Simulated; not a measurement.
Surface: Si(100) 2x1 dimer surface, one row of 4 dimers, 5 layers, bottom layer H-capped and fixed, every top atom capped by H; cell 7.7 x 15.3 Å; H removed to leave two bare dimers; about 5 Å thick over the host's atoms, 24 atoms held; the lower dihydride is canted and the layers over it are shifted sideways by a few tenths of an Å, alike in all states. All values below come from PBE-D3(BJ) (plane waves to 420 eV, PAW). Sampling: 2x1x1 k points. The slab states were run without spin polarisation. A thicker slab, a larger cell or a denser mesh can move such energies by a tenth of an eV or more. No zero-point or entropy terms are included. Each state was relaxed from one prepared geometry.

One PH3 a cell is brought to Si(100)-2x1:H with two bare dimers. Relaxed result near the molecule:

```csv
atom,x (Å),y (Å),z (Å)
Si(30),9.189,8.335,7.960
Si(32),3.877,8.293,7.384
H(59),4.615,12.087,8.992
P(a0),5.172,8.209,9.286
H(a1),5.009,9.214,10.276
H(a2),5.034,7.024,10.056
H(a3),6.588,8.252,9.055
```

Problem. What is the adsorption energy against the free PH3 and the slab before, and how much of it is dispersion?

Solution. -1.59 eV (negative: bound); the D3 term gives -0.21 eV of it. Bonds to the surface: Si(32)-P(a0) 2.30 Å.
